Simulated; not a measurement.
## Al on the (111) surface of silicon (2x2 Si adatom at T4; a constructed slab, bottom: 4 H on 4 bottom sites), one in a cell of 52 Å², started at the site 'bridge Si-Si (span 4.5 Å)'

Method: PBE (plane waves to 420 eV, PAW).

Model: 38-atom slab, 12.9 Å thick at the start with caps and adatoms under the adsorbate (thin: gaps and levels are the slab's own), 3x3x1 mesh, Fermi-Dirac 0.01 eV, dipole correction, 20 atoms held, the rest relaxed; symmetry of the start imposed; spin-polarised, ending with about 1.0 μB a cell; orders that need a larger cell were not tried, no spin-orbit, no U, no dispersion correction. At the end it is bonded to 2 Si. In PBE it is, or lies within 0.03 eV of, the lowest of the starts that converged.

- energy of the end state, in which the adsorbate broke or entered a bond of the host, against an atom of fcc Al: 0.68 eV
- gap of the slab on its k-mesh: 0.29 eV
- highest filled level below the top vacuum level: 4.38 eV
- change of the step from the bottom to the top vacuum level, against the clean slab: -0.42 eV
- energy released by relaxation: 0.58 eV
- height of the binding atom over the mean of the host atoms within 0.3 Å of the top one: -0.011 Å
- magnetic moment of the cell: 1.00 μB
- largest move of a host atom: 0.85 Å
- caution: the clean host was not checked against rearrangement in a larger or rattled cell
- note: in the relaxation the adsorbate left its starting site by 0.7 Å
- cost: roughly 24 core-minutes

A negative adsorption energy means that the adsorbate is more stable on the surface than in its reference.
